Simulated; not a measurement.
## Pressure series in AlAs

Start from AlAs in the wurtzite structure (space group P6_3mc, No. 186; a = 4.041 Å, c = 6.643 Å; a model cell, its experimental status unchecked).

Cell and atoms are relaxed at each pressure.

Calculations: Kohn–Sham DFT with the PBE functional, run with PAW and 420 eV plane waves, spin-orbit coupling left out, earlier PAW set.

Notes on the quantities. enthalpy: H = E + PV relative to the base's energy.

```
case                   enthalpy  width of the top valence band  band gap  smallest direct gap  shortest interatomic distance
----------------  -------------  -----------------------------  --------  -------------------  -----------------------------
base                          –                        2.43 eV   1.70 eV              1.70 eV                        2.478 Å
pressure −2 GPa   -0.30 eV/atom                        2.34 eV   1.55 eV                    –                        2.504 Å
pressure −1 GPa   -0.15 eV/atom                        2.38 eV   1.65 eV                    –                        2.490 Å
pressure 1.8 GPa  +0.26 eV/atom                        2.50 eV   1.72 eV              1.78 eV                        2.457 Å
pressure 4.2 GPa  +0.60 eV/atom                        2.59 eV   1.74 eV              1.88 eV                        2.433 Å
pressure 9 GPa    +1.25 eV/atom                        2.74 eV   1.70 eV              2.06 eV                        2.392 Å
pressure 18 GPa   +2.39 eV/atom                        3.03 eV   1.63 eV              2.33 eV                        2.332 Å
pressure 30 GPa   +3.80 eV/atom                        3.32 eV   1.47 eV              2.63 eV                        2.274 Å
pressure 45 GPa   +5.43 eV/atom                        3.64 eV   1.13 eV              2.66 eV                        2.218 Å
pressure 60 GPa   +6.95 eV/atom                        3.98 eV   0.75 eV              2.66 eV                        2.172 Å
```

Load acts through the strain it causes; cell and atoms are relaxed under it. Stability against distortions was not tested. No other phases were tried under pressure. This is not the structure that AlAs has at room temperature and ambient pressure.
